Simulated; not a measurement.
Density of states of a (100) slab of Cd (cut from a parent of space group no. 194; 4 atoms in the cell).

```
CELL_PARAMETERS angstrom
      2.95847     0.00000     0.00000
      0.00000     5.88593     0.00000
      0.00000     0.00000    19.41610
ATOMIC_POSITIONS crystal
  Cd 0.51755 0.23667 0.41433
  Cd 0.99886 0.75201 0.46023
  Cd 0.01530 0.24668 0.53973
  Cd 0.46829 0.76464 0.58570
```

Computed with PBE (plane waves, PAW).

SCF settings: kpoints.mp_grid.grid = 8 4 1; hamiltonian.xc = pbe; hamiltonian.pseudopotentials = {kind: paw} (the program's default PAW files); scf.occupations.method = gaussian; scf.occupations.width = 0.01 Ry. Keys of the DOS step: output.dos.nscf_kmesh.grid = 12 6 1; output.dos.method = {smearing: {sigma: 0.1}} eV.

The starting cell comes from a database of computed structures (which also holds hypothetical and non-ambient phases and stackings), without a prior relaxation at this level. The slab is cut from that crystal, and its faces are unrelaxed. Its atoms were displaced at random.

Total DOS (both spins), as means of the tabulated values in each energy bin; the zero is the program's Fermi level or highest filled level, and the curve is cut to this window:

```
E (eV) | states/eV/cell
    -7.80 | ############# 1.08
    -7.40 | ###### 0.55
    -7.00 | ######### 0.72
    -6.60 | ##### 0.39
    -6.20 | ######### 0.77
    -5.80 | ####### 0.55
    -5.40 | ###### 0.52
    -5.00 | ######### 0.79
    -4.60 | ####### 0.55
    -4.20 | ############ 0.98
    -3.80 | ############ 0.98
    -3.40 | ################ 1.38
    -3.00 | ################ 1.32
    -2.60 | ########### 0.94
    -2.20 | #################### 1.64
    -1.80 | ################ 1.36
    -1.40 | ################ 1.33
    -1.00 | ################### 1.64
    -0.60 | ############# 1.09
    -0.20 | ############################## 2.52
     0.20 | ################# 1.42
     0.60 | ################## 1.49
     1.00 | ###################### 1.87
```

The slab is metallic: the curve stays finite through zero, with 2.52 states/eV/cell in the bin just below and 1.42 in the bin just above. The 12 × 6 × 1 mesh is coarse for a metal at a smearing of 0.1 eV, so jumps between neighbouring bins, this one included, can come from the k-point sampling. Only the broad course of the curve is meaningful.

Keys are those of the program.
